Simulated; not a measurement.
Base system: As in the A7 type structure (space group R-3m, No. 166; a = 3.7835 Å, c = 10.1093 Å (hexagonal axes); layered).

Level of theory: PBE-D3(BJ), PAW, 420 eV (no SOC).

Before the change:

* **Band gap**: zero
* **Gap character**: absent

One thing is altered: the layers are restacked (one layer a cell, next layer shifted by a/√3 one way, start R-3m; a/√3 is a third of the long diagonal of a hexagonal layer's cell, and shifts in brackets are in units of the in-plane vectors) and relaxed.

Starting cell:

```
As
1.0
   -1.89173    -3.27657     0.00000
   -3.78346     0.00000     0.00000
   -1.89173    -1.09219    -3.36977
As
2
Direct
  0.33333   0.33333   0.00000
  0.12722   0.12722   0.61833
```

What does the calculation give for the energy relative to the base, band gap, gap between layers and gap character after the change?

The energy rises by 0.14 eV/atom (to 0.01 eV only: unlike meshes or grids); the band gap changes from zero to 0.37 eV; the gap between layers amounts to 3.75 Å; the gap character (in this cell's own zone, which can be folded) becomes indirect, from a point near T (on the line T–H_2) → k = (0.091, -0.273, -0.273) in the run's primitive reciprocal basis (base: absent).

Whether these cells are dynamically stable was not tested.
